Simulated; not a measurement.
**SiSe2: point defects**

Start from a 12-atom supercell of SiSe2 (space group Ibam, No. 72; a = 6.301 Å, b = 9.302 Å, c = 5.856 Å; made of chains) at its relaxed geometry.

One neutral defect a cell, atoms relaxed at fixed cell.

Computed with PBEsol (PAW; 420 eV plane waves; no SOC).

```csv
variant,pressure,largest displacement of a host atom from its site in the perfect cell
perfect supercell,0.0 GPa,–
"Si on a Se site (antisite), unshaken start",-0.5 GPa,0.56 Å
Li interstitial (started 2.41 Å from the nearest host atom),[?],[?]
Pb on a Se site,0.8 GPa,0.41 Å
Si vacancy,-0.4 GPa,1.43 Å
"Se interstitial (started 2.41 Å from the nearest host atom), unshaken start",0.6 GPa,0.38 Å
```

Task: Some entries are withheld; estimate them.

Result: 
- Li interstitial (started 2.41 Å from the nearest host atom), pressure: -0.3 GPa
- Li interstitial (started 2.41 Å from the nearest host atom), largest displacement of a host atom from its site in the perfect cell: 0.21 Å

In so small a cell the defect repeats every few ångströms: this is an ordered compound, not a dilute defect. A case with no gap was solved on a k-mesh chosen for an insulator, which is coarse for it. Defects with an unshaken start may sit on a saddle; the others started slightly shaken. Starting moments died away, wholly or in part, for Si on a Se site (antisite), Li interstitial (started 2.41 Å from the nearest host atom), Pb on a Se site and Si vacancy and more; another magnetic solution may exist. No dispersion term is included in the PBEsol runs.
